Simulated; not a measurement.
The reference is MnPt (space group P4/mmm, No. 123; a = 2.859 Å, c = 3.511 Å; ferromagnetic; relaxed with 0.1 eV smearing). Axes: x, y, z lie along a, b, c of the conventional cell.

Calculations: PBEsol (plane waves to 420 eV, PAW, no spin-orbit coupling).

Before the change:

```
Quantity                               Value
-----------------------------  -------------
Largest site moment                  3.67 μB
Magnetic state                 ferromagnetic
Shortest interatomic distance        2.678 Å
```

Now apply this change: uniaxial strain ε_zz = −4.90 %, all other strain components held at zero, atoms relaxed at fixed cell.

Question: Estimate the effect on the energy relative to the base, stress, largest site moment, magnetic state and shortest interatomic distance.

Answer: The energy goes up by 30 meV/atom; the stress (xx, yy, zz, yz, xz, xy; compression positive) is (9.7, 9.7, 14.2, 0.0, 0.0, 0.0) GPa; the largest site moment decreases by 0.11 μB to 3.56 μB; the magnetic state stays ferromagnetic; the shortest interatomic distance shrinks by 0.056 Å (2.678 Å → 2.622 Å).

Other magnetic orders, which the real material may have, were not ruled out. No phonon test of stability was made.

The program is an electronic-structure code.
